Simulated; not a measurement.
```xyz
31
Lattice="21.0000 0.0000 0.0000 0.0000 21.5000 0.0000 0.0000 0.0000 3.1865" Properties=species:S:1:pos:R:3 pbc="T T T"
Li     5.6668     5.3842     3.1865
Li     5.6648     8.0566     1.5933
Li     5.6043    10.7500     3.1865
Li     5.6648    13.4434     1.5933
Li     5.6668    16.1158     3.1865
Li     7.9118     3.3782     3.1865
Li     8.0465     5.8691     1.5933
Li     8.0426     8.3441     3.1865
Li     7.9884    10.7500     1.5933
Li     8.0426    13.1559     3.1865
Li     8.0465    15.6309     1.5933
Li     7.9118    18.1218     3.1865
Li    10.5000     2.7823     1.5933
Li    10.5000     5.2913     0.0000
Li    10.5000     7.9779     1.5933
Li    10.5000    10.7500     0.0000
Li    10.5000    13.5221     1.5933
Li    10.5000    16.2087     0.0000
Li    10.5000    18.7177     1.5933
Li    13.0882     3.3782     0.0000
Li    12.9535     5.8691     1.5933
Li    12.9574     8.3441     0.0000
Li    13.0116    10.7500     1.5933
Li    12.9574    13.1559     0.0000
Li    12.9535    15.6309     1.5933
Li    13.0882    18.1218     0.0000
Li    15.3332     5.3842     0.0000
Li    15.3352     8.0566     1.5933
Li    15.3957    10.7500     0.0000
Li    15.3352    13.4434     1.5933
Li    15.3332    16.1158     0.0000
```

All values below come from PBE (plane waves to 420 eV, PAW). Mesh 1×1×14. No spin polarisation. Isolated but for its images some 11 Å away. A model structure. Only distortions within the start's symmetry and period were free. Buckling under compression is shut out by symmetry and the short period.

### Question
Say what this body is, and give its properties.

### Answer
Bare Li wire along [110], 31 atoms a period. An idealised model, cut from the bulk lattice.
```
Quantity                                                       Result
-----------------------------------------------  --------------------
largest distance between nuclei across the axis               15.94 Å
energy over the bulk Li                                 +164 meV/atom
PBE gap                                          none (under 0.01 eV)
work function (PBE)                                           3.05 eV
axial stiffness dF/dε                                           58 nN
```
